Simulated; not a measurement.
A working input for Hf3N4 (I-43d, 14 atoms in the cell) (DFT, LDA (PW92), plane waves, default PAW files made with PBE):

Input:
```yaml
crystal:
  lattice:
    - [-3.376800, 3.376800, 3.376800]
    - [3.376800, -3.376800, 3.376800]
    - [3.376800, 3.376800, -3.376800]
  atoms:
    - { symbol: Hf, position_ang: [2.532600, -0.000000, 1.688400] }
    - { symbol: Hf, position_ang: [0.844200, 0.000000, 5.065200] }
    - { symbol: Hf, position_ang: [1.688400, 2.532600, 0.000000] }
    - { symbol: Hf, position_ang: [5.065200, 0.844200, 0.000000] }
    - { symbol: Hf, position_ang: [-0.000000, 1.688400, 2.532600] }
    - { symbol: Hf, position_ang: [-0.000000, 5.065200, 0.844200] }
    - { symbol: N, position_ang: [0.560549, 0.560549, 0.560549] }
    - { symbol: N, position_ang: [-0.560549, 2.816251, 0.560549] }
    - { symbol: N, position_ang: [2.816251, 0.560549, -0.560549] }
    - { symbol: N, position_ang: [0.560549, -0.560549, 2.816251] }
    - { symbol: N, position_ang: [2.248949, 2.248949, 2.248949] }
    - { symbol: N, position_ang: [1.127851, 4.504651, -1.127851] }
    - { symbol: N, position_ang: [-1.127851, 1.127851, 4.504651] }
    - { symbol: N, position_ang: [4.504651, -1.127851, 1.127851] }
kpoints:
  mp_grid: { grid: [6, 6, 6] }
hamiltonian:
  xc: lda
  pseudopotentials: { kind: paw }
scf:
  occupations: { method: cold, width: 0.0147 Ry }
output:
  forces: true
  eigenvalues: true
  stress: true
```

The run converged in 8 iterations: free energy E − TS (on the zero of these files) -95875.5436 eV; top of the valence band (on the code's own zero) 20.07 eV; gap on the k-point mesh 1.37 eV; pressure -21.56 GPa; largest force (vector length) 1.081 eV/Å. Each of these slips is then made, one at a time:

(1)
```diff
+  max_iter: 40
+  convergence: { dr2_threshold: 1.0e-22 eV }
```

(2)
```diff
-  xc: lda
+  xc: pbe-sol
```

**Question.** What happens in each case?

**Answer.** 
(1) A threshold far tighter than needed, beside a limit on iterations. The run converged in 23 iterations, and against the sound input the free energy hardly moves (within 1 meV/atom), the pressure stays at -21.56 GPa, the largest force stays at 1.081 eV/Å and the gap on the mesh stays at 1.365 eV. It cost iterations: the sound input took 8.

(2) A value that the program does not know. The program stopped before any SCF iteration.
```
Error: YAML parse error: error: line 24 column 7: hamiltonian.xc: unknown variant `pbe-sol`, expected one of `lda`, `lda-pw`, `pw92`, `pbe`, `pbesol`, `rpbe`, `revpbe`, `blyp`, `pbe0`, `revpbe0`, `b3lyp`, `b3lyp5`, `hse06`, `wpbeh`, `hiss`, `lc_wpbe`, `cam_b3lyp`, `hf`, `r2scan`, `r2scanh`, `r2scan0`, `r2scan50`
  --> <input>:24:7
   |
2 [...]
```

The starting cell was generated: these elements placed on a structure prototype, without a prior relaxation; it need not be a known phase or ordering of this composition. Its lattice was rescaled by a random factor within 2.5 % of one. Spin-orbit coupling is off. In the base run, with a pressure of about -22 GPa the cell is away from its equilibrium volume at this level. In the base run, forces exceed 1 eV/Å. The program's pressure includes its estimate of the finite-basis (Pulay) stress.

Left out of this page: 1 run of the series stopped by limits of time or memory; 2 runs of the series outside the window shown, repeating another row's setting, or not comparable.
